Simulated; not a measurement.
Cell and atoms of amorphous Si₃₀N₄₀H₆: The frame is taken from the quench, at a set temperature of 300 K (mean kinetic temperature of the stretch 374 K), run with the CHGNet potential and a short-range wall. N atoms were pushed apart under 1.9 Å during the dynamics, to hinder bonds among them. The volume is set by the preparation, not predicted. It is a model cell: composition and starting density were chosen by hand, and all elements were melted together. Formal charges leave 6 electrons over. The stretch lasted under a few ps.

```
CELL_PARAMETERS angstrom
      9.35886     0.00000     0.00000
      0.00000     9.35886     0.00000
      0.00000     0.00000     9.35886
ATOMIC_POSITIONS crystal
  Si 0.88353 0.06115 0.07883
  Si 0.90527 0.47979 0.59836
  Si 0.16668 0.38557 0.55503
  Si 0.08678 0.93019 0.24048
  Si 0.73229 0.88101 0.32863
  Si 0.18772 0.06241 0.56212
  Si 0.68110 0.94019 0.65861
  Si 0.06175 0.66627 0.06740
  Si 0.43910 0.93568 0.45854
  Si 0.18731 0.70283 0.38207
  Si 0.77916 0.33457 0.28350
  Si 0.96577 0.41119 0.02740
  Si 0.28191 0.18531 0.29060
  Si 0.54556 0.35560 0.04975
  Si 0.71052 0.61670 0.12227
  Si 0.95879 0.86809 0.51456
  Si 0.31585 0.11216 0.02659
  Si 0.34150 0.62389 0.60665
  Si 0.76855 0.26048 0.79327
  Si 0.62015 0.90891 0.96768
  Si 0.07490 0.21379 0.83764
  Si 0.87789 0.75950 0.79493
  Si 0.87449 0.61699 0.32595
  Si 0.37766 0.90489 0.77127
  Si 0.57287 0.44588 0.68493
  Si 0.66650 0.23587 0.54138
  Si 0.27215 0.43457 0.89462
  Si 0.44533 0.65821 0.94719
  Si 0.59239 0.09229 0.21455
  Si 0.07492 0.91736 0.82519
  N  0.27266 0.47382 0.71624
  N  0.91328 0.25278 0.15848
  N  0.34925 0.72725 0.80164
  N  0.00259 0.06008 0.92901
  N  0.11599 0.22049 0.65028
  N  0.72518 0.85268 0.81849
  N  0.69421 0.04027 0.07107
  N  0.17202 0.31044 0.36481
  N  0.41958 0.47830 0.00116
  N  0.44454 0.19604 0.15888
  N  0.59277 0.73459 0.03333
  N  0.74829 0.38193 0.63925
  N  0.21886 0.97149 0.72568
  N  0.86055 0.45459 0.39510
  N  0.07871 0.98151 0.43158
  N  0.50031 0.93993 0.63720
  N  0.73383 0.12222 0.67350
  N  0.53132 0.60219 0.59609
  N  0.77426 0.87936 0.50655
  N  0.90289 0.93816 0.22309
  N  0.87960 0.59050 0.73772
  N  0.14005 0.75220 0.21001
  N  0.01892 0.78295 0.93372
  N  0.96830 0.86968 0.68468
  N  0.93425 0.33093 0.86824
  N  0.23698 0.54417 0.47353
  N  0.50491 0.30245 0.59108
  N  0.12639 0.50337 0.00365
  N  0.66768 0.43387 0.15996
  N  0.43935 0.98356 0.93379
  N  0.62502 0.26986 0.91006
  N  0.72381 0.70781 0.28556
  N  0.89848 0.57825 0.10574
  N  0.20330 0.06338 0.16948
  N  0.68089 0.20201 0.34656
  N  0.55602 0.94603 0.31051
  N  0.99503 0.70383 0.42749
  N  0.24777 0.24819 0.92051
  N  0.33809 0.78663 0.45587
  N  0.34132 0.09275 0.44703
  H  0.20447 0.41262 0.32925
  H  0.55781 0.18099 0.88047
  H  0.97474 0.55311 0.78646
  H  0.55482 0.59373 0.48240
  H  0.40817 0.31350 0.54072
  H  0.00737 0.24522 0.22212
```

Computed with PBE, scalar-relativistic without spin-orbit coupling (plane waves to 420 eV, PAW). Sampling: the zone centre alone; Fermi-Dirac width 0.02 eV; no spin polarisation.

**Question.** What static pressure (without the ions' kinetic part) does the frame have on this sampling and cutoff?

**Answer.** 2.49 GPa

**Question.** Give the forces on the atoms.

**Answer.** 
| atom | Fx | Fy | Fz |
|---|---|---|---|
| Si1 | -0.23 | 0.30 | 0.73 |
| Si2 | 1.45 | -1.86 | -2.83 |
| Si3 | -2.28 | 1.51 | 2.24 |
| Si4 | 0.43 | 1.03 | 1.98 |
| Si5 | 0.19 | -0.07 | 0.09 |
| Si6 | -0.06 | 1.92 | 0.04 |
| Si7 | 0.92 | 1.02 | 0.10 |
| Si8 | 1.25 | 0.51 | -1.26 |
| Si9 | -0.73 | -0.13 | 0.10 |
| Si10 | 1.03 | -1.84 | 1.83 |
| Si11 | 0.56 | 1.74 | -1.64 |
| Si12 | 0.46 | 0.23 | 1.28 |
| Si13 | 0.83 | -1.59 | 2.22 |
| Si14 | -0.73 | 0.36 | 0.44 |
| Si15 | -1.11 | 0.86 | -0.23 |
| Si16 | -0.66 | -0.78 | -2.64 |
| Si17 | 1.54 | -0.96 | -0.91 |
| Si18 | 1.56 | 0.24 | 1.30 |
| Si19 | 0.43 | 0.52 | -0.07 |
| Si20 | -1.28 | -1.13 | -1.00 |
| Si21 | 1.59 | -0.66 | -1.14 |
| Si22 | 0.18 | -1.00 | 1.52 |
| Si23 | 1.30 | -0.05 | 0.52 |
| Si24 | 1.39 | -0.50 | 0.84 |
| Si25 | -1.32 | 3.17 | 1.84 |
| Si26 | -0.83 | -0.34 | -0.88 |
| Si27 | -0.37 | -0.46 | 0.48 |
| Si28 | -0.28 | -0.28 | -0.31 |
| Si29 | -0.19 | 1.48 | 1.75 |
| Si30 | -0.01 | 0.57 | 0.43 |
| N31 | -0.90 | -0.92 | -0.75 |
| N32 | 0.70 | 0.68 | -0.18 |
| N33 | 0.86 | -0.55 | -0.50 |
| N34 | 0.25 | 0.54 | -0.78 |
| N35 | 0.37 | -1.53 | -0.94 |
| N36 | -1.96 | 1.72 | 0.21 |
| N37 | 1.16 | -0.08 | -0.14 |
| N38 | 0.82 | 0.86 | -0.38 |
| N39 | -0.53 | 0.49 | -0.01 |
| N40 | -0.93 | 1.17 | -1.11 |
| N41 | -0.06 | -1.17 | 0.10 |
| N42 | 0.45 | -1.68 | -0.21 |
| N43 | -0.20 | 0.60 | -0.43 |
| N44 | -0.62 | -0.90 | -0.16 |
| N45 | -0.05 | -0.40 | 0.48 |
| N46 | 0.65 | -0.02 | -1.23 |
| N47 | 0.23 | -1.09 | -0.03 |
| N48 | -0.06 | -0.14 | -3.11 |
| N49 | -0.64 | 0.84 | -0.62 |
| N50 | -0.52 | 1.45 | -1.90 |
| N51 | 1.05 | 0.95 | 1.58 |
| N52 | 0.96 | 0.65 | -1.33 |
| N53 | -0.93 | -0.95 | -0.54 |
| N54 | 1.32 | 0.55 | 2.99 |
| N55 | -1.24 | -0.59 | -0.52 |
| N56 | -0.32 | 1.13 | -1.12 |
| N57 | -0.11 | -0.48 | -0.91 |
| N58 | 0.28 | -0.48 | -0.07 |
| N59 | -0.12 | 0.45 | -0.21 |
| N60 | 0.18 | 0.54 | 0.02 |
| N61 | -0.65 | -1.81 | -0.41 |
| N62 | 0.24 | -1.85 | -0.89 |
| N63 | -0.68 | -0.47 | 1.30 |
| N64 | -0.12 | -0.27 | -0.09 |
| N65 | -0.17 | -0.71 | 1.18 |
| N66 | 0.63 | -0.58 | 0.54 |
| N67 | 0.54 | 1.01 | 1.29 |
| N68 | -1.59 | -0.54 | 0.18 |
| N69 | -1.82 | -1.00 | 0.43 |
| N70 | -1.18 | 0.23 | -0.30 |
| H71 | -0.51 | -0.81 | -0.25 |
| H72 | 0.80 | 1.08 | 0.24 |
| H73 | -0.49 | 0.49 | -0.07 |
| H74 | -0.41 | 0.35 | 1.66 |
| H75 | 0.87 | -0.54 | 0.29 |
| H76 | -0.53 | 0.00 | -0.14 |
(forces in eV/Å)
